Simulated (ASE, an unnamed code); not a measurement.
A thermal frame of CoSi2, cell Co32Si64, first heated far above this temperature, then brought to it [in the CHGNet run: it was liquid; mean temperature 2095 K (target 2000 K); density 4.31 g/cm³, volume +15 % from the start crystal's; mean pressure -0.6 GPa against a target of 0], from MD with the machine-learned potential CHGNet 0.3.0 in ASE at 2000 K. All values below come from LDA (plane waves, PAW; the unnamed code).

```yaml
plane_wave_cutoff: 420 eV
k-points: one point, (1/4, 1/4, 1/4)
Fermi-Dirac width: 0.172 eV
spin: not polarised; no spin-orbit coupling
```

A check of the k-sampling: on the last frame of the same run a denser mesh moved the PBE forces by 0.034 eV/Å rms, the static pressure by 0.00 GPa and the free energy by 0 meV/atom. Warnings of the run: pseudo functional mismatch.

```xyz
96
Lattice="11.2343 0.0000 0.0000 0.0000 11.2343 0.0000 0.0000 0.0000 11.2343" Properties=species:S:1:pos:R:3:forces:R:3 pbc="T T T"
Co   -1.5639   -0.0356    0.2306   2.950  -0.545   1.841
Si   -0.2132    6.4973   -0.3929   0.278   0.184  -1.513
Si   -0.3898    1.6000    1.4338  -0.349   0.665   0.012
Co    0.2628    5.0024    3.8905  -0.390   2.075  -0.190
Si    0.6832   -0.1255    4.0997   1.709   1.697   0.788
Si    0.8602    4.3030    1.7894  -1.912   0.058  -0.092
Co    2.9075   -0.5328    2.7497  -1.540  -0.387  -0.878
Si    3.0387    1.9236    2.5630   0.337  -1.432   1.265
Si    1.4020    4.3659   -0.7542  -0.155  -0.903  -0.765
Co    5.9967    1.8865   -2.5313  -0.462   2.876  -0.621
Si    4.8614    0.2293    8.1703  -1.389  -2.894  -0.217
Si    5.4374    8.1877    4.3465  -0.593   1.184   0.667
Co   -2.0721    1.7992    3.3685   0.586  -0.401   0.010
Si   -2.3149    1.9472   10.6410  -1.326   1.019   1.170
Si    1.9799    0.9000   10.8222  -0.393  -3.467  -1.677
Co    1.3036    3.4172    8.2803  -1.177  -0.164  -0.760
Si    2.4834   -0.9571    6.1248   0.309   2.722   0.367
Si   -0.8147    4.5989    8.5478   0.887  -0.489  -0.192
Co    3.5177   -3.1191   11.3211   2.088  -0.794  -0.195
Si    6.9312    2.7087    3.2955  -0.095  -1.133  -0.683
Si    3.8840    2.9264    8.0975  -0.833   0.445  -0.648
Co    4.7672    2.0494    4.4760  -0.072   1.671  -0.150
Si    4.2396   -1.3820   10.2641  -0.828   2.295   0.148
Si    2.4437    5.0288    7.0177   0.270   0.315  -0.002
Co    1.3508    7.7791    0.6326  -1.882  -0.420   1.208
Si    2.5252   13.2276    6.2604   0.532  -0.744   1.337
Si    2.2603    8.1693    5.8425   1.156  -1.810   1.278
Co    0.7595    9.8822    7.6525   0.142  -0.321   0.424
Si   -0.7442    8.9838    0.7693   0.275   0.279  -0.120
Si    3.4439    8.4115    2.3568  -1.734   2.424   0.386
Co    2.8582    4.0882    2.0049   3.561  -0.068   0.463
Si    4.9417    8.4425   -3.7111   0.489   2.783   0.250
Si    8.7990    7.4168    1.6786  -0.422  -0.635   0.847
Co    1.4459    5.9329   -2.4590  -2.183   0.355   1.605
Si    4.4670    4.3153    5.1892  -1.140  -0.112  -0.869
Si    7.5051    9.2552    6.4415   0.157   0.075  -0.675
Co    4.9494    7.0344    2.3116   2.154  -0.463   0.445
Si    2.3256    5.4930    4.3875   1.105  -0.888   0.200
Si    3.3952    5.7633    9.6455   1.632  -0.558   1.774
Co    0.6989    6.9686    5.2094  -0.336   0.597  -1.426
Si    3.1777    6.1207    1.3399  -1.849   1.307   0.259
Si   -3.4033   14.4150    8.7185   0.657   0.454   0.412
Co    0.5105    0.8252    6.6362   0.226   0.028  -1.136
Si    2.0631    8.3060    9.6709  -0.744  -0.349  -1.156
Si    5.5805    6.2816    7.4145  -0.460  -0.177   2.535
Co    2.1989   14.1317    4.4939  -0.560   2.457  -2.386
Si    1.5990    9.9954   12.3336   0.413  -0.465  -0.393
Si    3.6655    3.3665   11.0460  -1.729   1.243   0.540
Co    1.6935    2.3074    0.8894  -1.650   3.858   1.445
Si    9.0129    4.6678    2.9599   0.193  -0.608   0.059
Si    9.8304    1.7010    5.5984  -0.870  -0.529   0.078
Co    7.1355    3.4978    1.2137   0.080   0.688   0.587
Si    4.4904   -0.2600    1.2899   0.474   0.230  -0.191
Si    7.1748   -0.1562    2.3199  -0.512   0.847   1.171
Co   11.4218   -1.9978    3.2027   0.728  -1.513  -0.040
Si   11.3484    3.5930    6.2053   0.738  -0.049   0.756
Si   10.8228    1.9999   -1.6683   2.696   0.475  -1.465
Co    9.6411    0.1074   -2.1679  -0.959  -0.052  -1.027
Si   10.1352   -0.5288    2.4560  -2.619   1.224  -0.261
Si    8.3653    4.8661    5.4472   0.426   0.422  -0.284
Co    5.3419   -1.2402    5.9824  -0.284  -0.275   0.041
Si    5.4918    2.1174   10.9031   2.876  -0.624   0.783
Si    7.4307    0.5059    8.1160   2.636  -1.130   0.195
Co    3.7600    1.4268    9.6573  -0.314  -1.040   0.293
Si    7.0973    6.7484    3.9632   0.878  -0.418  -0.870
Si    9.9325    7.3622    4.2968  -0.357  -0.150  -0.526
Co    9.5838   -0.7962    6.6665  -1.083   1.638  -0.195
Si   11.4271    7.0624    7.2633   3.708   1.021  -3.130
Si   11.0515    3.0875    3.9603  -1.123  -4.074  -1.177
Co    6.2597    5.5925    5.6429   0.443  -1.441  -1.093
Si    7.8111   -0.2245   10.6954  -2.462  -1.145  -1.149
Si    6.0641    6.5334   10.0538  -0.258  -0.321  -1.022
Co    4.9254    5.4143    0.3472   0.177  -1.142  -0.624
Si    4.1964   11.1750    4.2803   1.067  -0.236   1.699
Si    8.2143    5.6860   -1.8189   0.119  -0.774  -0.074
Co    8.0983    9.4941    1.3529   0.942  -0.796  -2.595
Si    9.6986    4.2438    0.4850  -0.979  -0.757  -0.788
Si    5.8679   12.2366   -5.0293   0.773   0.784  -1.596
Co   10.5151    5.8581    1.6533  -0.178   0.714   0.531
Si    6.9444    5.8217    1.7446  -0.264  -0.157  -1.023
Si   12.0972    7.0092    2.8524   0.198   0.345  -0.634
Co    5.9337    8.7523   -1.4598   1.339  -0.628  -0.685
Si   11.0043    9.3387    5.5219   0.547  -0.630   0.307
Si    8.2860   11.0386    4.7451   0.301   0.282  -0.244
Co    8.2000    8.7315    3.7402   0.240  -0.101   0.408
Si    5.2189    4.1992   13.6190  -0.728  -0.379  -0.078
Si    5.9613    8.2872    0.6819  -0.097   0.503   1.431
Co    3.4494    7.0336    7.8984  -1.088  -0.358  -0.367
Si    5.9363    3.8493    7.1351   0.577  -0.806   0.056
Si    8.2753    7.0127    7.0168  -0.099  -0.961  -0.106
Co   10.0761    6.8227    8.5364  -4.734  -0.575   4.522
Si   12.9872   12.3243    8.4482   0.127  -0.528   0.357
Si    9.1913    9.1125    8.3501   1.172  -0.150   0.096
Co    7.7039   14.0465    5.2654  -0.675  -0.841   1.696
Si   11.5079   10.4544    9.8078   0.331   0.302   0.735
Si    8.1048    8.1213   10.2342   0.185   0.271   0.513
```

```json
{
 "free energy on this k-sampling (the code's own zero, frozen cores included)": "-200949.7 eV",
 "static pressure (no kinetic part)": "-7.14 GPa",
 "rms_force_component": "1.218 eV/Å",
 "largest_force": "6.57 eV/Å on atom 91"
}
```
